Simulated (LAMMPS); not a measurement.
Twist boundaries about [110] in Ta (bcc) at 0 K, each the lowest of many starting structures.

Computed with classical force field (static), pair style eam/alloy, file CuTa.eam.alloy; code LAMMPS.

```tsv
rotation (°)	energy	Σ	excess volume	plane
70.5	0.329 J/m²	3	0.00 Å	(110)
109	0.329 J/m²	3	0.00 Å	(110)
141	0.659 J/m²	9	0.02 Å	(110)
```

Caution (row 141): the lowest energy was reached by under three starts, so a lower structure may have been missed.
